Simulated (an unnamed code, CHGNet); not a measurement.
# How the equilibrium volume per atom of TeO2 (Pbca, No. 61; start mp-2125; structure not from a measured cell) moves with the method

No measured value is used here.

```tsv
level (code)	value (Å³/atom)
CHGNet-r²SCAN	15.42
LDA (unnamed code)	14.31
PBE (unnamed code)	…
PBE-D3(BJ) (unnamed code)	15.35
PBE-D4 (unnamed code)	15.22
r²SCAN (unnamed code)	…
r²SCAN+rVV10 (unnamed code)	15.24
```

Problem. Some entries are withheld; supply them.

Solution. 
- PBE (unnamed code), value (Å³/atom): 16.75
- r²SCAN (unnamed code), value (Å³/atom): 15.93

CHGNet-r²SCAN, LDA, PBE, PBE-D3(BJ), PBE-D4, r²SCAN, r²SCAN+rVV10: the relaxation could not lower the start's symmetry, so the cell can be a saddle point above a distorted one. The unnamed code's density-functional and Hartree–Fock values are scalar-relativistic unless marked +SOC, with PAW data made under PBE.

Machine-learned potentials (CHGNet-r²SCAN) are trained on DFT data: a solid inside that data is no test of them.

A start named mp-… is a Materials Project structure, which need not be a measured phase.
